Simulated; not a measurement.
**One structure in several materials: (110) film, 14 layers, bare**

All values below come from PBE (plane waves to 420 eV, PAW).

Model cells with vacuum, each cut from its own PBE crystal and relaxed in the symmetry of the start; in-plane lattice held, smallest surface cell. Spin was allowed only where a name says so.

Scalar-relativistic, no spin-orbit coupling.

```tsv
material	gap (eV)
InAs (zinc blende)	___
AlN (zinc blende, the less common polytype)	___
BP (zinc blende)	0.37
BN (zinc blende)	2.53
SiC (zinc blende, 3C)	0.35
```

Problem. What belongs in the gaps?

Solution. 
- InAs (zinc blende), gap (eV): 0.11
- AlN (zinc blende, the less common polytype), gap (eV): 2.76
